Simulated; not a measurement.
# Monolayer 1T PtSe2 under -2 % biaxial strain

All values below come from HSE06, at the PBE geometry (plane waves to 420 eV, PAW).

Set-up: 3 atoms; mesh 6x6x1; 0.025 eV smearing; dipole correction on; single point; on the structure that PBE left under its start's symmetry; no spin, no spin-orbit, no U.

| Item | Value |
|---|---|
| gap of the slab on its k-mesh | 2.13 eV |
| highest filled level below the top vacuum level | 6.02 eV |
| cost | around 2.6 core-minutes (rough) |
